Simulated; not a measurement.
Starting geometry of a relaxation of a model of amorphous In$_{24}$O$_{35}$F$_{2}$, as a machine-learned potential (CHGNet) left it. It is a model cell: composition and starting density were chosen by hand, and all elements were melted together.

```
In24F2O35
1.0
    9.52753     0.00000     0.00000
    0.00000     9.52753     0.00000
    0.00000     0.00000     9.52753
In O F
24 35 2
Direct
  0.34008   0.87754   0.11135
  0.76654   0.82796   0.66137
  0.73086   0.49716   0.71880
  0.17102   0.20289   0.14965
  0.92075   0.68465   0.96068
  0.97240   0.88607   0.26942
  0.26419   0.01183   0.43265
  0.73037   0.02914   0.99859
  0.98514   0.30805   0.46586
  0.22610   0.50890   0.25262
  0.63075   0.95656   0.32154
  0.66185   0.18575   0.62497
  0.08963   0.98916   0.89455
  0.41776   0.95796   0.75828
  0.83774   0.37028   0.11820
  0.45751   0.25350   0.93978
  0.57990   0.67278   0.04449
  0.29513   0.60127   0.88184
  0.54452   0.33379   0.27691
  0.10374   0.67425   0.58588
  0.04812   0.36291   0.83071
  0.80991   0.59755   0.37104
  0.46430   0.67540   0.49777
  0.34151   0.35700   0.61850
  0.59606   0.16030   0.41202
  0.06318   0.52873   0.41274
  0.07760   0.13848   0.35109
  0.32608   0.06328   0.22702
  0.08374   0.60885   0.82910
  0.55218   0.84610   0.62508
  0.38767   0.45017   0.40804
  0.65045   0.52263   0.18704
  0.31113   0.06229   0.92954
  0.54352   0.35319   0.73092
  0.35968   0.11501   0.60165
  0.88863   0.65019   0.62119
  0.81969   0.02770   0.19795
  0.89557   0.68870   0.17742
  0.34333   0.63912   0.11271
  0.84130   0.31592   0.65049
  0.42778   0.84188   0.35554
  0.11817   0.84236   0.43202
  0.70528   0.67546   0.85762
  0.07027   0.40129   0.13547
  0.60102   0.08312   0.82417
  0.78219   0.82224   0.41410
  0.64382   0.55806   0.51892
  0.57962   0.88745   0.10639
  0.02235   0.18199   0.96676
  0.12660   0.31547   0.63170
  0.81493   0.36898   0.33636
  0.11356   0.86364   0.07703
  0.30905   0.60255   0.64253
  0.28697   0.38020   0.85540
  0.86185   0.45238   0.91710
  0.36478   0.33485   0.13953
  0.41437   0.78156   0.90196
  0.88000   0.89919   0.87202
  0.64629   0.24040   0.07303
  0.83359   0.03461   0.60939
  0.17612   0.88218   0.71714
```

These are PBE, scalar-relativistic without spin-orbit coupling (plane waves to 420 eV, PAW) values and carry that method's errors. Sampling: the zone centre alone; Fermi-Dirac width 0.02 eV; no spin polarisation. The cell is held.

Cut-offs for bonds: In-In 3.12 Å, In-O 2.82 Å, In-F 2.39 Å, O-O 1.58 Å, O-F 1.48 Å, F-F 1.37 Å. Two cations that share two anions don't count as bonded, nor two that share one unless they lie closer than In-In 3.04 Å.

Q: What does the relaxation do?

A: The energy falls by 19 meV/atom in 21 steps, and the largest force component goes from 0.23 to 0.013 eV/Å. The calculation finished and met its thresholds. Stress components of up to 2.5 GPa stay. Mean coordination at one set of cut-offs (metal atoms count anions alone where O, N, F or Cl are present): In 5.50 to 5.58, O 3.69 to 3.71, F 1.50 to 2.00.

Q: How do the atoms move (Å, apart from the cell's own change and a common shift)?

A: 
```csv
atom,dx,dy,dz
O32,-0.48,0.27,0.73
In15,0.34,-0.77,-0.25
O30,0.28,0.79,-0.20
O49,-0.45,0.09,-0.61
O50,-0.12,0.74,-0.03
O29,0.23,-0.03,0.70
O52,0.11,0.61,0.30
O36,0.28,0.12,0.57
In11,-0.50,-0.10,0.38
O37,0.36,0.35,-0.36
O47,0.31,0.44,0.26
In23,0.09,-0.51,-0.30
O44,0.24,-0.47,-0.25
O38,-0.44,0.15,-0.34
In4,0.39,-0.37,0.01
O43,-0.43,-0.29,0.13
O28,0.30,-0.22,0.35
O33,-0.22,0.40,0.06
O41,-0.22,-0.36,0.17
In21,0.28,0.20,0.25
In5,-0.18,-0.12,-0.35
In17,0.21,-0.05,0.33
O40,-0.18,-0.03,-0.35
O26,-0.12,0.05,-0.36
O57,-0.10,0.35,0.11
In2,0.06,-0.11,-0.36
In10,0.11,-0.26,-0.24
In18,0.22,0.24,-0.17
O51,0.05,-0.02,-0.36
In7,-0.30,-0.10,0.17
In20,0.03,-0.26,-0.21
In22,0.03,-0.06,-0.31
O54,0.22,0.21,-0.08
In1,0.00,-0.20,0.23
O27,0.21,0.21,0.08
In12,0.06,-0.30,0.02
In19,0.26,-0.12,-0.04
O48,0.01,-0.04,0.28
O35,-0.27,0.01,0.07
F60,0.26,-0.09,0.01
O53,0.08,0.25,-0.07
O42,-0.26,-0.05,-0.02
O31,-0.09,-0.23,0.05
In13,-0.23,0.08,0.05
O34,0.02,-0.17,-0.18
In8,-0.16,-0.17,0.06
In6,-0.20,0.05,-0.11
O56,0.18,-0.13,0.05
In3,-0.03,-0.20,0.09
In14,-0.12,0.17,0.07
O45,-0.13,0.03,0.16
O46,-0.02,0.01,-0.20
F61,-0.04,0.13,0.14
O58,-0.14,-0.08,0.07
O25,0.14,-0.04,-0.02
In16,0.08,0.10,-0.04
In24,-0.08,-0.11,0.02
O39,0.09,-0.07,-0.05
In9,-0.06,0.06,-0.06
O59,0.04,0.08,-0.05
O55,0.00,-0.05,-0.02
```
